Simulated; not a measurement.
A stack in vacuum: 3 layers of WSSe, each with its S face down and its Se face up, started at antiparallel (turned in the plane, not flipped over), shifted by (2/3,1/3) (WSSe trigonal-prismatic (1H); facing atoms over hollows or bridges).

Methods: PBE+D3(BJ) (plane waves to 420 eV, PAW); PBE+D3(BJ) with spin-orbit coupling (plane waves to 420 eV, PAW). Geometries and values that name no level are of the first. Values not marked SOC have no spin–orbit coupling. Its k-point mesh 12×12×1, Fermi–Dirac width 0.01 eV. A dipole correction is on.

Predict its spacing and gap.


```
Item                                                                                                           Value
---------------------------------------------------------------------  ---------------------------------------------
gap between facing atomic planes                                                                        3.05, 3.05 Å
step of the vacuum level across the stack (top less bottom)                                                 -1.98 eV
PBE gap over the mesh and listed points off it                         0.44 eV, indirect (lowest direct gap 0.55 eV)
valence and conduction edges under the vacuum level of the lower face                               5.67 and 5.24 eV
PBE+SOC gap at the same geometry                                                                             0.20 eV
```
